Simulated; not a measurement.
GaAsO4 (P3₁21, No. 152), treated with PBEsol (plane waves, PAW).

Run with plane-wave cutoff 500 eV, 12×12×4 k mesh (along the axes of the cell as run), Fermi–Dirac smearing 0.05 eV, scalar-relativistic PAW data made under PBE.

Computed at the level's own relaxed cell.

### Question
What does this level give for the equilibrium volume per atom, lattice parameter a, c axis length and band gap?

### Answer

* **equilibrium volume per atom**: 13.83 Å³/atom
* **lattice parameter a**: 5.006 Å
* **c axis length**: 11.469 Å
* **band gap**: 3.31 eV (on the SCF k mesh)

Note: the relaxation could not lower the start's symmetry, so the cell can be a saddle point above a distorted one.

Spin–orbit coupling is not included.

Computed values are for the static lattice.

The program is a code for electronic structure.
